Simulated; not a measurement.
Defect migration in amorphous Si20P2O45 (a melt-quenched model of 67 atoms): interstitial Na, charge state +1. The step: a concerted move, in which Na travels most (a rearrangement that moves the defect's centre by under 1 Å); the atom moves 0.79 Å along (-0.01, -0.04, 0.07) of the unit cell; the moving atom starts with neighbours O at 2.14, O at 2.45, O at 2.56 Å and ends with O at 2.10, O at 2.36, O at 2.59, O at 2.63, O at 2.65 Å. A PBE band (plane-wave PAW, the Γ point alone, 67 host sites, 70 SCF runs with any check of the saddle's order, static, no finite-size correction) gives a forward barrier of 0.041 eV. The saddle point's order was not checked. The charge state is imposed; whether it is stable for some Fermi level was not computed. Sites that were not tried may lie lower. The start lies 0.063 eV above the lowest site run (PBE).

Single points at the band's start and saddle point can test how far it depends on the k-points and the functional. Rough cost of one point, in units of the band's mean SCF on the same machine:

```tsv
Level	Cost of one point
PBE, a 2×2×2 k-point mesh shifted by half a step	about 7
r2SCAN at 500 eV, the Γ point alone	about 4
```

### Question
Which of these move the barrier by more than 0.1 eV, and how far does each move it?

### Answer
Not one does. PBE, a 2×2×2 k-point mesh shifted by half a step: 0.00 eV; r2SCAN at 500 eV, the Γ point alone: -0.05 eV. Each functional is compared with PBE at the same k-points. The r2SCAN shift is still larger than the whole PBE barrier of 0.041 eV: on the PBE geometries, r2SCAN puts the saddle point slightly below the start. So these points give no r2SCAN barrier, which would take a band relaxed with r2SCAN.

The program is an electronic-structure code.
